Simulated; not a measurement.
## How far to go with the k-point mesh at a smearing width of 0.02 eV: MoSi₂ (I4mm, 3 atoms in the cell)

```
CELL_PARAMETERS angstrom
     -1.59698     1.59698     3.90537
      1.59698    -1.59698     3.90537
      1.59698     1.59698    -3.90537
ATOMIC_POSITIONS crystal
  Si 0.67140 0.67140 0.00000
  Si 0.33500 0.33500 0.00000
  Mo 0.00000 0.00000 0.00000
```

Computed with PBE (plane waves, PAW).

Base settings: basis.ecutwfc = 420 eV; kpoints.mp_grid.grid = 14 14 14; hamiltonian.xc = pbe; hamiltonian.pseudopotentials = {kind: paw} (the program's default PAW files); scf.occupations.method = gaussian; scf.occupations.width = 0.1 eV.

In this ladder: scf.occupations.width = 0.02 eV.

Only quantities that move along the ladder and can be compared are tabulated.

The count of work is k-points × plane waves × bands × iterations; it is no time. 

The starting cell has typed, rounded lattice constants, without a prior relaxation at this level. Its lattice was rescaled by up to half a per cent. One atom was moved a little off its site on purpose. Spin polarisation is off. In the base run, with a pressure of about 5 GPa the cell is away from its equilibrium volume at this level. The program's pressure includes its estimate of the finite-basis (Pulay) stress.

| kpoints.mp_grid.grid | free energy less the last step's (meV/atom) | pressure (GPa) | largest difference of a force vector from the last step's (eV/Å) | count of work / last |
|---|---|---|---|---|
| 5 5 5 | 3.43 | 4.57 | 0.046 | 0.0063 |
| 6 6 6 | -2.69 | 4.46 | 0.021 | 0.011 |
| 7 7 7 | -0.51 | 4.54 | 0.021 | 0.014 |
| 9 9 9 | 0.79 | 4.58 | 0.027 | 0.026 |
| 11 11 11 | 0.47 | 4.55 | 0.027 | 0.044 |
| 13 13 13 | 0.02 | 4.56 | 0.008 | 0.069 |
| 16 16 16 | 0.02 | 4.56 | 0.019 | 0.12 |
| 19 19 19 | -0.12 | 4.56 | 0.005 | 0.19 |
| 28 28 28 | -0.08 | 4.56 | 0.001 | 0.58 |
| 34 34 34 | 0.00 | 4.56 | 0.000 | 1.0 |

Coarsest kpoints.mp_grid.grid that holds the pressure within 0.05 GPa of the last step, with all finer ones: 7 7 7, at 0.014 of the last step's count of work; the step before is off by 0.09 GPa.

Coarsest kpoints.mp_grid.grid that holds the free energy within 1 meV/atom of the last step, with all finer ones: 7 7 7, at 0.014 of the last step's count of work; the step before is off by 2.7 meV/atom.

Coarsest kpoints.mp_grid.grid that holds the forces within 0.01 eV/Å of the last step, with all finer ones: 19 19 19, at 0.19 of the last step's count of work; the step before is off by 0.019 eV/Å.

Keys are those of the program.
